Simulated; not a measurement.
Start from Sn in the diamond structure (space group Fd-3m, No. 227).

```xyz
2
Lattice="0.0000 3.2832 3.2832 3.2832 0.0000 3.2832 3.2832 3.2832 0.0000" Properties=species:S:1:pos:R:3 pbc="T T T"
Sn     0.0000     0.0000     0.0000
Sn     1.6416     1.6416     1.6416
```

All numbers come from r2SCAN (plane waves to 500 eV, PAW, no spin-orbit coupling).

For the base:

```
Item          Value
-------  ----------
Density  5.57 g/cm³
```

Now apply this change: cell and atoms relaxed at a pressure of 15 GPa.

Q: How does this affect the density?

A: The density goes up by 1.305 g/cm³, from 5.57 g/cm³ to 6.87 g/cm³.

Q: What happens to the valley order?

A: The valley order (the lowest conduction-band minima on the path, energy above the VBM, named in the base's zone) comes out as a point along ⟨100⟩, about 0.77 of the way from Γ to X, 0.47 eV; L along ⟨111⟩ 0.57 eV; Γ 0.98 eV.

The levels and masses belong to the bands next to the band gap. Load acts through the strain it causes; cell and atoms are relaxed under it. Stability against distortions was not tested. Diamond-structure (grey) tin turns to denser white tin already near ambient pressure; denser phases were not computed, so the compressed cell here is hypothetical and lies far past the real transition.

The program is a first-principles code.
